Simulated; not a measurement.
Consider the following.

```xyz
6
Lattice="4.4957 0.0000 0.0000 -2.2479 3.8934 0.0000 0.0000 0.0000 5.5270" Properties=species:S:1:pos:R:3 pbc="T T T"
Cr     0.0000     0.0000     0.0000
Cr     0.0000     0.0000     2.7635
Cr     0.0000     2.5956     4.1452
Cr     2.2479     1.2978     1.3817
In     0.0000     2.5956     1.3817
In     2.2479     1.2978     4.1452
```

Spin-polarised, with starting moments of sign Cr− Cr− Cr+ Cr+ In0 In0.

Level of theory: PBEsol, no spin-orbit coupling. Γ-centred 12×12×9 mesh, Fermi–Dirac width 0.05 eV.

Problem. Predict the space group and largest site moment.

Solution. 
* **Space group**: P6_3/mmc (No. 194)
* **Largest site moment**: 2.99 μB

Other magnetic orders were not ruled out. No phonon test of stability was made. The relaxation was first seeded with parallel Cr moments and went over to the antiparallel order given above, which the final run kept. The cell is hypothetical, made from Sc2In by this change: Sc → Cr.
